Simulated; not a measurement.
# C on the Se site + 1 H (monolayer 1H WSe2 host)

Calculation: PBE, PAW (plane waves to 420 eV). Details: 48-site cell; 3×3×1 Γ-centred k-points; start: the Se site; H at the bond centre; no spin–orbit coupling; energies good to tenths of an eV.

Neighbours after relaxation, in Å: of the C atom: H 1.10, W 2.13, W 2.13, W 2.15, Se 2.89; of the H atom: C 1.10, W 2.86, W 2.86, W 2.87.

The name describes the start; the neighbours show where the atoms ended.

```
charge  moment (μB)  largest move off a lattice site (Å)
------  -----------  -----------------------------------
0†       fractional                                 0.64
```

† Not settled in this cell, so no level is given: charge 0: fractional moment, a level filled in part.

Starting moments that weren't kept: charge 0 began with 1 μB and ended with 0.5.
